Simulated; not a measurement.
# A computed series for YN: response to strain

Base system: YN in the rock salt structure (space group Fm-3m, No. 225; a = 4.856 Å). Axes: x, y, z lie along the cube axes.

Strains are applied to the cell and any free atomic positions relax.

Method: PBEsol/PAW, no spin-orbit coupling.

Notes on the quantities. pressure: mean of the normal stresses, compression positive.

| change | band gap | volume per atom | pressure |
|---|---|---|---|
| base | 0.08 eV | 14.31 Å³ | 0.0 GPa |
| uniaxial strain ε_zz = −3.00 % | zero | 13.89 Å³ | 5.9 GPa |
| uniaxial strain ε_zz = −2.00 % | zero | 14.03 Å³ | 3.8 GPa |
| uniaxial strain ε_zz = −1.50 % | zero | 14.10 Å³ | 2.8 GPa |
| uniaxial strain ε_zz = −0.50 % | zero | 14.24 Å³ | 0.9 GPa |
| uniaxial strain ε_zz = +1.00 % | 0.07 eV | 14.46 Å³ | -1.63 GPa |
| uniaxial strain ε_zz = +1.50 % | 0.07 eV | 14.53 Å³ | -2.39 GPa |
| uniaxial strain ε_zz = +2.00 % | 0.07 eV | 14.60 Å³ | -3.11 GPa |
| uniaxial strain ε_zz = +2.50 % | 0.07 eV | 14.67 Å³ | -3.80 GPa |
| uniaxial strain ε_zz = +3.00 % | 0.07 eV | 14.74 Å³ | -4.45 GPa |

A case with no gap was solved on a k-mesh chosen for an insulator, which is coarse for it. Whether these cells are dynamically stable was not tested. The final runs are not spin-polarised. Gaps under 0.05 eV, about the width of the smearing, are given as zero. The zero or small gap of YN can change with the level of theory.
